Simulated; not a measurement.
Base system: K2SnCl6 (space group Fm-3m, No. 225).

```yaml
crystal:
  lattice:
    - [0.00000, 4.98038, 4.98038]
    - [4.98038, 0.00000, 4.98038]
    - [4.98038, 4.98038, 0.00000]
  atoms:
    - { symbol: K, position: [0.75000, 0.75000, 0.75000] }
    - { symbol: K, position: [0.25000, 0.25000, 0.25000] }
    - { symbol: Sn, position: [0.00000, 0.00000, 0.00000] }
    - { symbol: Cl, position: [0.75498, 0.75498, 0.24502] }
    - { symbol: Cl, position: [0.24502, 0.24502, 0.75498] }
    - { symbol: Cl, position: [0.24502, 0.75498, 0.75498] }
    - { symbol: Cl, position: [0.75498, 0.24502, 0.24502] }
    - { symbol: Cl, position: [0.75498, 0.24502, 0.75498] }
    - { symbol: Cl, position: [0.24502, 0.75498, 0.24502] }
```

Cartesian axes are those of the cell as printed.

Calculations: unnamed code, PBEsol, PAW, cutoff 420 eV, without spin-orbit coupling, earlier PAW set.

Perturbation: a pure shear with ε_xz = ε_zx = 0.0311, atoms relaxed at fixed cell.

Predict the stress tensor and what it implies for the stiffness.

Stress of the strained cell less that of the base (GPa, compression positive):
```
   0.16    0.00   -0.59
   0.00    0.01    0.00
  -0.59    0.00    0.16
```

Then −Δσ/γ with γ = 2ε = 0.0622 gives secant stiffness values (nonlinear terms included at this strain): C55 ≈ 9.5 GPa.

Stability against distortions was not tested.
